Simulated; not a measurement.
Take ZrO2 (space group P4_2/nmc, No. 137; a = 3.5844 Å, c = 5.1771 Å) as the base.

It is then changed as follows: a negative pressure, −1 GPa.

Levels (PAW): PBEsol (420 eV, no spin-orbit coupling); r2SCAN (500 eV, no SOC); HSE06 (420 eV, spin-orbit coupling left out).

At the geometry relaxed with PBEsol, these levels gave the following band gaps, in shuffled order: (a) 3.99 eV, (b) 5.72 eV, (c) 4.61 eV.

Question: Match each gap to its level.

Answer: (a) PBEsol; (b) HSE06; (c) r2SCAN.

Single points use the geometry relaxed with PBEsol. HSE06 gaps are upper bounds (no full band path). Load acts through the strain it causes; cell and atoms are relaxed under it. No phonon test of stability was made. This is not the structure that ZrO2 has at room temperature and ambient pressure.
